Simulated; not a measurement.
LaI3 (Cmcm, No. 63; cell taken from a computed entry) was calculated with HSE06 (plane waves, PAW).

Run with plane-wave cutoff 500 eV, 6×6×2 k mesh (along the axes of the cell as run), gaussian smearing 0.02 eV, scalar-relativistic PAW data made under PBE.

Cell (relaxed with r²SCAN):

```yaml
crystal:
  lattice:
    - [2.22645, -7.31850, 0.00000]
    - [2.22645, 7.31850, 0.00000]
    - [0.00000, 0.00000, 10.17482]
  atoms:
    - { symbol: La, position: [0.25784, 0.74216, 0.25000] }
    - { symbol: La, position: [0.74216, 0.25784, 0.75000] }
    - { symbol: I, position: [0.64841, 0.35159, 0.43403] }
    - { symbol: I, position: [0.35159, 0.64841, 0.56597] }
    - { symbol: I, position: [0.35159, 0.64841, 0.93403] }
    - { symbol: I, position: [0.64841, 0.35159, 0.06597] }
    - { symbol: I, position: [0.08529, 0.91471, 0.75000] }
    - { symbol: I, position: [0.91471, 0.08529, 0.25000] }
```

Question: Estimate the band gap that the calculation returns.

Answer: 
* **band gap**: 2.84 eV (on the SCF k mesh)

Note: cell and atoms aren't relaxed at this level (largest force component 0.13 eV/Å, pressure -0.3 GPa).

Spin–orbit coupling is not included; with these elements it can move the gap by several tenths of an eV or more.

The computed numbers hold no vibrational or temperature effects.

The program is a first-principles code.
